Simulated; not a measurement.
```yaml
crystal:
  lattice:
    - [0.00000, 2.12328, 2.12328]
    - [2.12328, 0.00000, 2.12328]
    - [2.12328, 2.12328, 0.00000]
  atoms:
    - { symbol: Ti, position: [0.00000, 0.00000, 0.00000] }
    - { symbol: N, position: [0.50000, 0.50000, 0.50000] }
```

All values below come from PBE, DFPT electron-phonon coupling, linearised Boltzmann equation (plane waves, PAW, scalar-relativistic). Condition of this run: functional PBE, cell relaxed with it. Cell: relaxed with this functional, without spin-orbit coupling.

Question: Predict λ, the logarithmic mean phonon energy and the superconducting Tc for μ* = 0.10 referred to 41 meV.

Answer: λ = 0.71, ħω_log = 33 meV, Tc 13.9 K from the anisotropic Eliashberg equations. μ* is a chosen number, and Tc is 16.5 K at 0.08 and 7.6 K at 0.16.

A metal at this level (no band gap). The phonons are harmonic. Spin-orbit coupling is left out. For metals of groups 4 to 10, Tc at these values of μ* can lie well above the measured one. Halving the electron mesh (36x36x36) moves the coupling by up to 2 %, Tc by up to 4 %. Smearing 0.20 eV; phonons on a 6x6x6 q mesh, which this run doesn't test.
